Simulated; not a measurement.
MgH2 (rutile type), cell Mg24H48, at 450 K and a fixed volume of 10.28 Å³/atom (total pressure 1.5 GPa in the classical run, on this k-sampling). All values below come from PBE (plane waves, PAW). k-points: Γ only. The nuclei were sampled twice by Langevin dynamics: as classical particles (1.8 ps), and as quantum particles by path-integral MD with a ring of 7 beads (1.3 ps). The classical run's thermal shifts were scaled from its mean of 446 K to the target. k_BT = 38.8 meV.

**Question.** Are classical nuclei good enough here for the energy, the pressure and the atoms' spread?

**Answer.** The quantum kinetic energy is 1.50 times 3k_BT/2; the total energy differs by +58 ± 1 meV/atom and the pressure by +0.80 ± 0.03 GPa. U_iso of H goes from 0.020 Å² to 0.028 Å²; U_iso of Mg goes from 0.012 Å² to 0.012 Å². Classical nuclei miss much here.
